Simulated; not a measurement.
Structures of equal composition on the (111) surface of fcc Au: a pseudomorphic layer of Ru in the host's stacking; a pseudomorphic layer of Ru in the other hollow. The slabs share one bottom face, and each structure is named by its start. These are constructed structures in small cells; real faces may alloy, dewet or reconstruct in larger ones, and not all known structures of the face are among them. Slabs of six Au planes, about 12 Å thick without the Ru layer, Fermi-Dirac smearing of 0.1 eV. Bottom of the slabs: a bare face, its two planes held. Relaxed from the named starts with such symmetry as they have, on meshes of like density; energies extrapolated to zero smearing; no spin-orbit coupling, no U. Both ran without spin, so a magnetic Ru layer was not tried.

Level of theory: PBE (plane waves to 420 eV, PAW).

### Question
Rank these by energy per 1x1 cell (lowest first), as PBE gives it.

### Answer
a pseudomorphic layer of Ru in the host's stacking (0.000 eV), a pseudomorphic layer of Ru in the other hollow (0.034 eV)
